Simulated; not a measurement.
The parent structure is ZnGeP2 in the chalcopyrite structure (space group I-42d, No. 122).

```
ZnGeP2
1.0
   -2.74995     2.74995     5.42237
    2.74995    -2.74995     5.42237
    2.74995     2.74995    -5.42237
Zn Ge P
2 2 4
Direct
  0.00000   0.00000   0.00000
  0.75000   0.25000   0.50000
  0.50000   0.50000   0.00000
  0.25000   0.75000   0.50000
  0.87500   0.87162   0.49662
  0.12838   0.62500   0.00338
  0.37500   0.37838   0.50338
  0.62162   0.12500   0.99662
```

Cartesian axes are those of the cell as printed.

Level of theory: DFT with PBE, PAW potentials and a 420 eV plane-wave cutoff, no spin-orbit coupling.

One thing is altered: every lattice vector is shortened by 0.75 %, atoms relaxed at fixed cell.

Q: Predict the stress tensor and what it implies for the stiffness.

A: Stress of the strained cell less that of the base (GPa, compression positive):
```
   1.76    0.00    0.00
   0.00    1.76    0.00
   0.00    0.00    1.77
```

Then B = −ΔP/(ΔV/V₀) with ΔV/V₀ = -0.0223 gives secant stiffness values (nonlinear terms included at this strain): B (at held cell shape, above the free-shape value) ≈ 79 GPa.

Stability against distortions was not tested.
